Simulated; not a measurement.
Take Ta in the bcc (W type) structure (space group Im-3m, No. 229) as the base.

```
CELL_PARAMETERS angstrom
     -1.65242     1.65242     1.65242
      1.65242    -1.65242     1.65242
      1.65242     1.65242    -1.65242
ATOMIC_POSITIONS crystal
  Ta 0.00000 0.00000 0.00000
```

The other end (x = 1) is V in the bcc (W type) structure (space group Im-3m, No. 229): 13.27 Å³/atom, gap zero.

Computed with DFT with r2SCAN, PAW potentials and a 500 eV plane-wave cutoff, no SOC.

Before the change:

| Property | Result |
|---|---|
| Largest site moment | 0.00 μB |
| Shortest interatomic distance | 2.862 Å |
| Magnetic state | not spin-polarised |

Now apply this change: V replaces 33.3 % of the Ta, ordered in a cell of 3 atoms (starting symmetry I4/mmm) and fully relaxed.

Starting cell:

```xyz
3
Lattice="0.0000 -3.2046 0.0000 0.0000 0.0000 -3.2046 4.8069 1.6023 1.6023" Properties=species:S:1:pos:R:3 pbc="T T T"
Ta     0.0000     0.0000     0.0000
V      3.2046     0.0000     0.0000
Ta     1.6023    -1.6023    -1.6023
```

**Question.** How does this affect the largest site moment?

**Answer.** The largest site moment goes from zero to 1.04 μB.

**Question.** Estimate the effect on the mixing energy.

**Answer.** The mixing energy amounts to +0.02 eV/atom (to 0.01 eV only: unlike meshes or grids).

**Question.** What does the calculation give for the shortest interatomic distance after the change?

**Answer.** The shortest interatomic distance falls by 0.113 Å, from 2.862 Å to 2.749 Å.

**Question.** How does this affect the magnetic state?

**Answer.** The magnetic state becomes ferromagnetic (base: not spin-polarised).

**Question.** What does the calculation give for the deviation of the volume from the linear after the change?

**Answer.** The deviation of the volume from the linear (Vegard-type) interpolation comes out as +1.2 %.

r2SCAN tends to overestimate moments in itinerant metals. Real Ta–V alloys are not ferromagnetic, so the moment found here is probably the functional's error. Other magnetic orders were not ruled out. Each cell is one ordered arrangement of few atoms, which overstates ordering effects compared with a random alloy. No phonon test of stability was made. Seeded moments were not kept for Ta → V. Spin-polarised in the final run: Ta2V; the other runs are not.
